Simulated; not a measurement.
How the band gap of CdSnN₂ (model structure, started from the GaCuO2 type, R-3m, No. 166, 4 atoms in the cell) moves with the method

No measured value is used here.

| level (code) | value (eV) | cell (Å³/atom) |
|---|---|---|
| LDA | 0.15 | 14.85 |
| PBE | ? | 15.46 |
| PBE+SOC | 0.16 (indirect) | 14.85 |
| PBEsol | 0.13 | 14.85 |
| PBEsol+SOC | 0.14 (indirect) | 14.85 |
| r²SCAN | ? | 14.92 |
| r²SCAN+SOC | 0.43 (indirect) | 14.85 |
| HSE06 | 1.04 | 14.85 |

Task: What belongs in the gaps?

Result: 
- PBE, value (eV): 0.00
- r²SCAN, value (eV): 0.36

Computed values are for a static lattice. Levels without +SOC have no spin–orbit coupling; where heavier elements are present it shifts gaps, mostly down, and can invert bands. A gap of zero means that the bands touch or overlap; how far they overlap is not shown.  LDA, PBE+SOC, PBEsol+SOC, r²SCAN+SOC: the gap is read on the k mesh or supercell of the run alone and can be too large. HSE06: the gap is read on a coarser k mesh (10×10×10) and can be too large. PBE's zero is at its own, larger cell, while PBE+SOC has a gap at the smaller PBEsol cell, so the difference between these two rows is not the effect of spin–orbit coupling alone. Values are at the PBEsol cell; PBE at the level's own equilibrium cell; PBEsol at the level's own equilibrium cell; r²SCAN at the level's own equilibrium cell. Cutoffs and k meshes differ between the levels. The program's density-functional and Hartree–Fock values are scalar-relativistic unless marked +SOC, with PAW data made under PBE.

A model structure was made by putting elements into a prototype or built by hand; it is no filed structure, need not be a known phase, and can be a saddle point held by its symmetry.
